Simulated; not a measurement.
Starting geometry of a relaxation of a model of amorphous Si24O47S, as a relaxation without the moments of this run left it. It is a model cell: composition and starting density were chosen by hand, and all elements were melted together.

```
O47SSi24
1.0
   10.30729     0.00000     0.00000
    0.00000    10.30729     0.00000
    0.00000     0.00000    10.30729
Si O S
24 47 1
Direct
  0.67528   0.61227   0.19524
  0.59674   0.23848   0.90507
  0.73956   0.91123   0.14519
  0.66716   0.20809   0.45498
  0.68434   0.48692   0.48564
  0.86320   0.60460   0.95632
  0.21172   0.68872   0.34514
  0.01062   0.27993   0.18560
  0.13309   0.65145   0.04442
  0.17421   0.10032   0.46719
  0.49902   0.33378   0.64325
  0.08522   0.45605   0.43280
  0.03835   0.69957   0.56477
  0.77500   0.68705   0.68385
  0.51845   0.07193   0.25543
  0.18977   0.28897   0.66882
  0.38955   0.89102   0.44281
  0.28816   0.22426   0.23116
  0.24488   0.76938   0.78864
  0.89036   0.06795   0.33840
  0.65781   0.03091   0.90984
  0.46799   0.42556   0.09693
  0.05197   0.40074   0.92838
  0.51660   0.83560   0.70741
  0.02544   0.39075   0.30035
  0.76061   0.54880   0.60866
  0.22347   0.71831   0.93586
  0.77921   0.67741   0.84327
  0.50199   0.94993   0.35107
  0.25673   0.97225   0.43665
  0.38311   0.10722   0.18281
  0.25311   0.21561   0.38586
  0.57089   0.20201   0.32818
  0.89391   0.18613   0.23356
  0.73992   0.16664   0.86509
  0.36201   0.36114   0.19513
  0.62767   0.02435   0.15463
  0.98980   0.56123   0.50213
  0.77292   0.55671   0.08074
  0.35376   0.74789   0.38471
  0.11012   0.36104   0.55420
  0.10080   0.76602   0.43288
  0.57908   0.32738   0.03990
  0.14995   0.20772   0.15967
  0.15052   0.49423   0.01443
  0.44644   0.90716   0.58701
  0.40158   0.74266   0.76577
  0.56933   0.20322   0.58070
  0.93494   0.49086   0.86995
  0.02792   0.06799   0.41517
  0.22280   0.92777   0.78448
  0.53711   0.45490   0.54479
  0.15216   0.69528   0.67901
  0.90515   0.76095   0.62668
  0.34288   0.32816   0.66224
  0.64088   0.76047   0.64674
  0.55641   0.34421   0.79154
  0.77274   0.09014   0.44431
  0.76238   0.93330   0.98851
  0.18169   0.69479   0.18910
  0.17589   0.13793   0.62089
  0.12915   0.32416   0.81242
  0.52928   0.55582   0.16086
  0.74745   0.34453   0.45324
  0.97188   0.31917   0.03835
  0.97913   0.68933   0.02603
  0.57698   0.93697   0.81183
  0.85702   0.93910   0.24941
  0.68053   0.76930   0.18100
  0.69580   0.57096   0.34897
  0.21532   0.53584   0.38847
  0.07891   0.97313   0.85377
```

Method: PBE, scalar-relativistic without spin-orbit coupling (plane waves to 420 eV, PAW). Sampling: the zone centre alone; Fermi-Dirac width 0.01 eV; collinear spin, started from moments on atoms (at the end a net moment of 2.0 μB). The cell is held.

Bonds are counted up to Si-Si 2.60 Å, Si-O 1.90 Å, Si-S 2.53 Å, O-O 1.58 Å, O-S 2.05 Å, S-S 2.46 Å. Two cations that share two anions don't count as bonded, nor two that share one unless they lie closer than Si-Si 2.38 Å, Si-S 2.31 Å, S-S 2.25 Å.

Task: What does the relaxation do?

Result: The energy falls by 2 meV/atom in 8 steps, and the largest force component goes from 0.79 to 0.024 eV/Å. Self-consistency was reached. Stress components of up to 2.8 GPa stay. Mean coordination at one set of cut-offs (metal atoms count anions alone where O, N, F or Cl are present): Si 3.96 to 3.96, O 2.00 to 2.00, S 1.00 to 1.00.

Task: How do the atoms move (Å, apart from the cell's own change and a common shift)?

Result: 
| atom | dx | dy | dz |
|---|---|---|---|
| Si22 | -0.06 | 0.04 | -0.10 |
| S72 | 0.06 | 0.06 | -0.02 |
| O27 | -0.04 | 0.04 | 0.00 |
| Si2 | 0.02 | 0.02 | 0.03 |
| O46 | -0.03 | -0.02 | 0.02 |
| Si1 | -0.03 | -0.02 | 0.00 |
| O35 | 0.02 | 0.00 | 0.02 |
| Si19 | 0.01 | -0.03 | 0.00 |
| O29 | 0.01 | 0.01 | 0.03 |
| Si18 | 0.02 | 0.02 | 0.00 |
| O66 | -0.02 | 0.02 | -0.02 |
| Si21 | -0.01 | 0.01 | 0.02 |
| O31 | 0.00 | -0.02 | 0.02 |
| Si11 | 0.01 | -0.02 | 0.01 |
| O57 | 0.02 | -0.02 | 0.00 |
| O60 | -0.02 | 0.02 | 0.00 |
| O45 | -0.02 | 0.01 | -0.01 |
| O55 | 0.01 | -0.02 | 0.01 |
| O65 | 0.01 | -0.02 | -0.01 |
| O47 | 0.00 | 0.00 | 0.02 |
| Si9 | -0.02 | 0.00 | 0.00 |
| O43 | 0.01 | 0.01 | 0.02 |
| O36 | 0.02 | 0.00 | -0.01 |
| O37 | 0.00 | -0.01 | 0.01 |
| O48 | 0.01 | -0.02 | 0.00 |
| O63 | -0.01 | -0.01 | -0.02 |
| O61 | -0.02 | 0.00 | 0.00 |
| O64 | 0.01 | -0.01 | 0.01 |
| O41 | 0.01 | 0.01 | 0.00 |
| Si3 | -0.01 | -0.02 | 0.00 |
| O52 | 0.00 | -0.02 | 0.01 |
| O69 | 0.00 | -0.02 | 0.01 |
| Si6 | -0.02 | 0.00 | 0.00 |
| Si10 | 0.00 | 0.01 | -0.01 |
| O44 | 0.01 | -0.01 | 0.00 |
| O51 | -0.01 | 0.00 | 0.01 |
| O53 | 0.00 | 0.01 | -0.01 |
| O40 | -0.01 | 0.01 | -0.01 |
| Si8 | 0.01 | -0.01 | 0.00 |
| O59 | -0.01 | -0.01 | 0.00 |
| Si13 | -0.01 | 0.00 | -0.01 |
| O32 | 0.00 | 0.01 | 0.00 |
| O70 | 0.00 | -0.01 | 0.00 |
| O71 | 0.00 | 0.01 | -0.01 |
| O54 | 0.00 | 0.00 | 0.01 |
| O34 | 0.01 | -0.01 | -0.01 |
| O58 | 0.01 | -0.01 | 0.00 |
| Si5 | 0.00 | -0.01 | 0.00 |
| Si12 | 0.01 | 0.00 | -0.01 |
| O49 | -0.01 | 0.00 | 0.00 |
| O68 | 0.01 | -0.01 | -0.01 |
| Si7 | 0.00 | 0.01 | -0.01 |
| Si15 | 0.00 | 0.00 | 0.01 |
| O33 | 0.01 | 0.00 | 0.01 |
| Si4 | 0.01 | -0.01 | 0.00 |
| Si24 | 0.01 | 0.00 | 0.01 |
| O28 | -0.01 | 0.00 | 0.00 |
| Si20 | 0.00 | -0.01 | -0.01 |
| O39 | 0.00 | -0.01 | 0.01 |
| O30 | 0.00 | 0.01 | 0.01 |
| Si16 | 0.01 | 0.01 | 0.00 |
| O25 | 0.01 | 0.00 | -0.01 |
| O62 | 0.00 | 0.00 | -0.01 |
| Si14 | -0.01 | -0.01 | 0.00 |
| Si23 | -0.01 | 0.00 | -0.01 |
| O67 | 0.00 | 0.01 | 0.00 |
| O26 | 0.00 | 0.00 | -0.01 |
| O42 | 0.00 | 0.01 | 0.00 |
| O50 | 0.00 | 0.00 | -0.01 |
| O38 | 0.00 | 0.00 | -0.01 |
| O56 | 0.00 | 0.01 | 0.00 |
| Si17 | 0.00 | 0.01 | 0.00 |
